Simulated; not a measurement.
The complex W vacancy + Sc on the W site in bcc W (the W site; W 2.76 Å away) and its isolated parts, neutral cells.

Computed with PBE, PAW (plane waves to 420 eV). Cell and caveats: 54-site cell; 4×4×4 shifted k-points; no spin–orbit coupling; energies good to tenths of an eV; the relaxation kept the symmetry of the starting site.

```csv
defect,charge,"E_f, elements as references (eV)"
W vacancy,0,3.11
Sc on the W site,0,0.05
W vacancy + Sc on the W site,0,3.13
```

Binding energy, the parts less the complex: 3.11 + 0.05 − (3.13) = 0.03 eV, within the error of this cell, so no clear binding.
